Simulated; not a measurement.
Mg$_{2}$Ge under load (space group R-3m), r2SCAN with spin-orbit coupling, rigid bands. Condition of this run: uniaxial stress along [111] of 2 GPa (compression positive) (the target of the relaxation). Band gap 0.30 eV, N_c = 1.18e19 cm⁻³ and N_v = 8.69e18 cm⁻³ at 300 K, conductivity masses, averaged over directions, of 0.263 mₑ (electrons) and 0.364 mₑ (holes). Take k_BT = 0.02585 eV.

What thermal injection velocity √(2k_BT/πm) limits a ballistic channel?

1.05e7 cm/s for electrons and 8.92e6 cm/s for holes, a ratio of √(m_h/m_e) = 1.18, for dilute carriers and the averaged masses. A real channel's values depend on its direction: under this stress, holes are lighter than electrons along [111] and heavier across it.

What built-in voltage has an abrupt junction with N_A = 1e17 and N_D = 1e17 cm⁻³, all dopants ionised?

V_bi = E_g/e − (k_BT/e) ln(N_c N_v/(N_A N_D)) = 0.30 − 0.02585 × 9.24 = 0.06 V, for the computed gap.

Find the intrinsic carrier density and the intrinsic Fermi level.

n_i = √(N_c N_v) exp(−E_g/2k_BT) = 1.01e19 × exp(−5.80) = 3.1e16 cm⁻³. The level lies (k_BT/2) ln(N_v/N_c) = -4 meV from mid-gap (positive towards the conduction band). Each 0.1 eV added to the gap lowers n_i by a factor of 6.9.

Rigid bands with the computed gap; masses take one relaxation time for all states.
